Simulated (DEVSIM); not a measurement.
Device: TiN/SiON/n-In0.53Ga0.47As capacitor, at 300 K.

```
layer (left to right)        material  thickness (nm)  Nd (cm⁻³)
---------------------  --------------  --------------  ---------
1                                SiON            9.20          -
2                      In0.53Ga0.47As            9100       2e14
```

Metal gate on the left, work function 4.7 eV. Fixed charge at the semiconductor interface -2.9e11 cm⁻² (in units of +e); no interface traps.

The device is made up for the run: typed textbook-type constants, with dimensions and the other settings drawn at random. Values at 300 K.

| parameter | SiON | In0.53Ga0.47As |
|---|---|---|
| gap (eV) | 7 | 0.74 |
| affinity (eV) | 1.4 | 4.51 |
| permittivity | 5.5 | 13.9 |
| Nc (cm⁻³) | - | 2.1e17 |
| Nv (cm⁻³) | - | 7.7e18 |

DEVSIM, 1D Poisson equation in equilibrium, Boltzmann statistics, complete ionisation; no quantum confinement or tunnelling. Metal contacts follow the ideal Schottky-Mott rule: no Fermi-level pinning, no interface dipoles.

Tabulate band edges, carrier densities and field at -0.2 V on the gate.

Energies count from the Fermi level of the right contact; mesh points crowd at the junctions.

| x (μm) | Ec (eV) | Ev (eV) | n (cm⁻³) | p (cm⁻³) | field (V/cm) |
|---|---|---|---|---|---|
| 0.000 | 3.500 | -3.500 | < 1e2 | < 1e2 | 86000 |
| 0.001450 | 3.512 | -3.488 | < 1e2 | < 1e2 | 86000 |
| 0.004240 | 3.536 | -3.464 | < 1e2 | < 1e2 | 86000 |
| 0.007311 | 3.563 | -3.437 | < 1e2 | < 1e2 | 86000 |
| 0.009324 | 0.469 | -0.271 | 2.8e9 | 2.1e14 | -3900 |
| 0.01114 | 0.468 | -0.272 | 2.9e9 | 2.1e14 | -3900 |
| 0.01552 | 0.466 | -0.274 | 3.1e9 | 1.9e14 | -3900 |
| 0.03255 | 0.460 | -0.280 | 4.0e9 | 1.5e14 | -3800 |
| 0.06720 | 0.447 | -0.293 | 6.5e9 | 9.2e13 | -3600 |
| 0.1508 | 0.418 | -0.322 | 2.0e10 | 3.0e13 | -3400 |
| 0.3527 | 0.356 | -0.384 | 2.2e11 | 2.7e12 | -2800 |
| 1.137 | 0.214 | -0.526 | 5.3e13 | 1.1e10 | -900 |
| 2.733 | 0.180 | -0.560 | 2.0e14 | 3.0e9 | ≈ 0 |
| 5.867 | 0.180 | -0.560 | 2.0e14 | 3.0e9 | ≈ 0 |
| 8.120 | 0.180 | -0.560 | 2.0e14 | 3.0e9 | ≈ 0 |
| 8.700 | 0.180 | -0.560 | 2.0e14 | 3.0e9 | ≈ 0 |
| 8.940 | 0.180 | -0.560 | 2.0e14 | 3.0e9 | ≈ 0 |
| 9.040 | 0.180 | -0.560 | 2.0e14 | 3.0e9 | ≈ 0 |
| 9.089 | 0.180 | -0.560 | 2.0e14 | 3.0e9 | ≈ 0 |
| 9.101 | 0.180 | -0.560 | 2.0e14 | 3.0e9 | ≈ 0 |
| 9.107 | 0.180 | -0.560 | 2.0e14 | 3.0e9 | ≈ 0 |
| 9.109 | 0.180 | -0.560 | 2.0e14 | 3.0e9 | ≈ 0 |
